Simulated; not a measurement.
## N on the 1x1 (100) surface of rock-salt MgO (cut with top plane Mg + O), one in a 2x2 cell, started at the site 'top O'

Host crystal: rock-salt MgO, with a band gap (PBE, scalar-relativistic without spin-orbit coupling).

The numbers are results of PBE (plane waves to 420 eV, PAW), not measurements.

Set-up: 33 atoms, 6.4 Å thick at the start under the adsorbate (thin: gaps and levels are the slab's own); mesh 3x3x1; 0.01 eV smearing; dipole correction on; 16 atoms held, the rest relaxed; start symmetry kept, larger cells not searched; spin-polarised, ending with 1.0 μB a cell; orders that need a larger cell were not tried, no spin-orbit, no U, no dispersion correction. The slab shows no gap over 0.04 eV on its mesh, since the fourfold symmetry kept from the start leaves a degenerate level of the adsorbate about half filled; a distortion that breaks this symmetry was not tried and could open a gap and lower the energy. At the end it is bonded to O. In PBE it is, or lies within 0.03 eV of, the lowest of the starts that converged.

```json
{
  "energy of the end state, in which the adsorbate paired with a surface O atom, against ½ N2(g)": "4.52 eV",
  "work_function_of_the_top_face": "4.44 eV",
  "change_of_the_step_from_the_bottom_to_the_top_vacuum_level_against_the_clean_slab": "1.30 eV",
  "energy_released_by_relaxation": "0.57 eV",
  "height of the binding atom over the mean of the host atoms within 0.3 Å of the top one": "124.1 pm",
  "largest_move_of_a_host_atom": "0.22 Å",
  "cost": "very roughly 16 core-minutes"
}
```

A negative adsorption energy means that the adsorbate is more stable on the surface than in its reference.
